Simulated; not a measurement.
Consider Se (space group P3_121, No. 152; a = 4.5345 Å, c = 5.0415 Å; made of chains). Axes: x lies along a and z along c of the hexagonal cell.

Structures relaxed with Kohn–Sham DFT with the PBE functional, run with PAW and 420 eV plane waves, spin-orbit coupling left out.

Base:

Simulated powder pattern, Mo Kα, λ = 0.71073 Å (kinematic, ideal powder, no thermal factors, no anomalous dispersion; the 8 strongest lines at most, above 2 %, up to 2θ = 40°):

| 2θ (°) | I/Imax (%) | hkl |
|---|---|---|
| 10.38 | 50 | (100) |
| 13.17 | 100 | (101) |
| 19.29 | 36 | (012) |
| 19.79 | 30 | (111) |
| 22.40 | 28 | (201) |
| 26.52 | 17 | (022) |
| 27.70 | 24 | (210) |
| 37.26 | 18 | (213) |

Perturbation: uniaxial strain ε_yy = −1.76 %, all other strain components held at zero; the atoms relax in the strained cell.

Question: Predict the new powder pattern.

Answer: 
Simulated powder pattern, Mo Kα, λ = 0.71073 Å (kinematic, ideal powder, no thermal factors, no anomalous dispersion; the 8 strongest lines at most, above 2 %, up to 2θ = 40°):

| 2θ (°) | I/Imax (%) | hkl |
|---|---|---|
| 10.43 | 48 | (100) |
| 10.57 | 22 | (010) |
| 13.21 | 100 | (101) |
| 13.32 | 50 | (0 1 -1) |
| 19.31 | 37 | (1 0 -2) |
| 20.02 | 28 | (1 1 -1) |
| 22.49 | 28 | (201) |
| 26.61 | 25 | (2 0 -2) |

The indices refer to the base's conventional cell; one index is shown for lines that coincide. The space group is now C2 (No. 5).

Whether these cells are dynamically stable was not tested. No dispersion term is included, though the crystal is made of layers, chains or molecules, so its spacings can come out too wide.
